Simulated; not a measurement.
# Worked sum: energy of one form of HC over another

This concerns the energy of one form of HC over another. Both are molecular crystals of fulvene (C₆H₆, an isomer of benzene), with four molecules in the cell, and differ in how the molecules pack. The value is E(A) − E(B), in meV per atom.

A: HC (Pna2₁), 48 atoms in the cell; this is a structure built by hand that this text hasn't matched to a measured one. Conventional cell: a = 10.919 Å, b = 6.020 Å, c = 7.304 Å, α = 90.00°, β = 90.00°, γ = 90.00°.

B: HC (P2₁/c), 48 atoms in the cell; this is a structure built by hand that this text hasn't matched to a measured one. Conventional cell: a = 11.655 Å, b = 5.376 Å, c = 7.758 Å, α = γ = 90.00°, β = 92.47°.

Method: PAW, neutral cells at 0 K with nuclei at rest, on structures from PBE+D3(BJ). The program runs with its default PAW set. Other levels take these structures. The lattices are those relaxed with PBE+D3(BJ), so at other levels the solids can be strained. Larger cells are relaxed from a start prepared with the learned potential CHGNet, on a coarser mesh till forces fall under 0.03 eV/Å, which some starts already meet.

Total energies of the cells in eV, at zero smearing width. They compare only within one column; the weights balance every element.

```
cell           atoms  weight    r2SCAN+D4
-------------  -----  ------  -----------
A: HC (Pna2₁)     48      +1  -6419.16386
B: HC (P2₁/c)     48      −1  -6419.06582
```

r2SCAN+D4: (-6419.16386) − (-6419.06582) = -0.098 eV; dividing by 48 atoms gives -2 meV/atom.
